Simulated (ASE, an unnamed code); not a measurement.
CuZn (CsCl type; fully ordered), cell Zn27Cu27, with the crystal as the starting point [in the CHGNet run: it stayed crystalline; mean temperature 297 K (target 300 K); density 8.05 g/cm³, volume +4 % from the start crystal's], 300 K. 6 frames were taken from MD with ASE with the machine-learned potential CHGNet 0.3.0 and computed both with PBE run with the unnamed code and with the machine-learned potential CHGNet 0.3.0.

plane-wave cutoff: 420 eV
k-points: one point, (1/4, 1/4, 1/4)
Fermi-Dirac width: 0.086 eV
spin: not polarised; no spin-orbit coupling

The cell was prepared with CHGNet: settle: 620 steps of 3.0 fs, 300 K, Langevin with a Berendsen-type barostat every 10 steps; hold: 300 steps, 300 K, NVT (Langevin) at the mean cell. The single k-point off the zone centre breaks the cell's symmetry and adds a spurious shear stress. A crystal that survives a few picoseconds in a small periodic cell needn't be the stable phase at this temperature. On the run's last frame a denser k-mesh moved the forces by 0.035 eV/Å rms, the static pressure by 0.46 GPa and the free energy by 35 meV/atom, which is about how far such values are converged.

Q: Is the potential accurate for this state? Give its errors.

A: 
The rms force component in DFT is 0.44 eV/Å and the rms force difference, CHGNet less DFT is 0.152 eV/Å. The relative force difference comes out as 34 % and the slope of CHGNet against DFT forces is 0.68. The rms difference of relative energies is 1.9 meV/atom, the spread of DFT energies over the frames comes out as 3.3 meV/atom and the static pressure, CHGNet less DFT is -0.67 GPa. The force difference by element comes out as Cu 0.123, Zn 0.177 eV/Å.
Forces are off by 34 % of their rms size. The potential was trained on another code's PBE and PBE+U relaxation paths of database crystals (MPtrj), so part of the difference is that of settings: a denser k-mesh moves the DFT forces of one frame by 0.035 eV/Å rms and its pressure by 0.46 GPa.
